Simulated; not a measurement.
A structure of hcp Ti (1 0 0) on rutile TiO2 (1 0 0), one O vacancy in the substrate at each interface (film strained to the substrate, started from cuts of the bulks and a machine-learned relaxation) off equilibrium:

```xyz
50
Lattice="5.5087 0.0000 0.0853 2.3196 4.9966 0.0472 0.1782 -0.9604 23.1989" Properties=species:S:1:pos:R:3 pbc="T T T"
Ti     3.6852     2.3657     3.3328
Ti     5.2339    -0.1974     3.2977
Ti     2.5835     0.0443     0.8897
Ti     6.0522     2.1008     1.6354
O      6.4815     3.7824     0.1838
O      3.7618     4.2050     4.0094
O      5.5048     1.7154     3.7766
O      3.7445     0.6334     2.2629
O      2.0627     3.0025     2.2882
O      0.5918     0.1709     1.1388
O      4.4511     3.1206     1.5372
Ti     3.6791     2.3504     7.8957
Ti     5.1994    -0.1528     7.8840
Ti     2.4599    -0.1621     5.5709
Ti     6.4791     2.3763     5.6498
O      2.5958     1.6275     4.6909
O      6.4562     4.1577     4.7269
O      3.6654     4.1626     8.7578
O      5.2768     1.6321     8.8174
O      3.5599     0.5632     7.1067
O      2.0118     3.0500     7.0399
O      0.8049     0.5772     6.3213
O      4.7698     3.0301     6.4038
Ti     3.3271     2.1175    12.1327
Ti     5.3900    -0.1842    12.5896
Ti     2.4266    -0.1698    10.1003
Ti     6.3394     2.3306    10.2296
O      2.6294     1.7398     9.6348
O      6.4633     4.1411     9.4973
O      5.0367     1.7300    13.4570
O      3.4317     0.2472    11.9279
O      1.5760     2.9679    12.0701
O      0.8390     0.5813    11.0792
O      4.6784     3.0958    11.1972
Ti     4.0955     1.1398    15.0507
Ti     8.1026     3.6912    15.1126
Ti     5.2537     3.7485    13.3004
Ti     1.3761     1.3872    14.1458
Ti     3.3209     2.3822    17.5281
Ti     4.9378    -0.0893    17.5317
Ti     4.5050     4.9132    16.6812
Ti     6.1056     2.4179    16.7981
Ti     7.9789     3.5842    20.1319
Ti     4.0646     1.0743    20.0930
Ti     1.3176     1.1041    19.2039
Ti     5.2459     3.6147    19.2554
Ti     4.9912    -0.3068    22.7093
Ti     3.0788     2.1678    23.4176
Ti     5.8387     2.2886    21.7408
Ti     4.4148     4.8928    21.6944
```

The numbers are results of PBE (plane waves to 420 eV, PAW), not measurements. No spin–orbit coupling; the runs are not spin-polarised. Its k-point mesh 5×5×1, Fermi–Dirac width 0.05 eV.

### Question
What forces act on the atoms (eV/Å, in the order given), and what is the pressure?

### Answer
```
atom      Fx      Fy      Fz
----  ------  ------  ------
Ti1   -0.465   0.136   0.004
Ti2   -0.053  -0.630   0.143
Ti3   -0.096  -0.966   0.608
Ti4    0.112   0.732  -0.936
O5     0.122   0.694   0.691
O6    -0.329  -0.202  -0.141
O7     0.048  -0.065  -0.414
O8     0.028   0.170   0.114
O9     0.148  -0.114   0.176
O10    0.038   0.707   0.457
O11   -0.088   0.000   0.208
Ti12  -0.021   0.133  -0.056
Ti13  -0.007  -0.055   0.109
Ti14  -0.008  -0.023   0.041
Ti15  -0.062   0.021   0.041
O16    0.011   0.038   0.125
O17    0.126   0.025  -0.033
O18    0.119  -0.012  -0.067
O19   -0.024   0.008  -0.141
O20   -0.016   0.073  -0.023
O21    0.090  -0.060   0.028
O22    0.132   0.129  -0.091
O23    0.092  -0.007  -0.011
Ti24   0.062  -0.210   0.486
Ti25  -0.788   0.261  -0.412
Ti26   0.112   0.005  -0.018
Ti27  -0.121   0.187  -0.212
O28   -0.235  -0.104   0.072
O29   -0.343  -0.267   0.093
O30    0.312  -0.197  -0.974
O31    0.310  -0.260   0.101
O32    0.766  -0.428   0.056
O33    0.118  -0.048  -0.076
O34   -0.044  -0.033   0.197
Ti35   0.007  -0.337  -0.143
Ti36  -0.147   0.229   0.301
Ti37  -0.162   0.529   0.007
Ti38  -0.117   0.394   0.506
Ti39  -0.089   0.057   0.225
Ti40   0.029   0.034   0.303
Ti41   0.100  -0.459   0.024
Ti42  -0.108   0.360  -0.584
Ti43   0.257  -0.296   0.447
Ti44  -0.258   0.260  -0.100
Ti45   0.110  -0.128  -0.223
Ti46  -0.009   0.121  -0.248
Ti47   0.261  -0.126  -0.487
Ti48   0.151  -0.104  -0.069
Ti49  -0.166   0.156   0.455
Ti50   0.095  -0.322  -0.557
```

Pressure: 0.71 GPa.
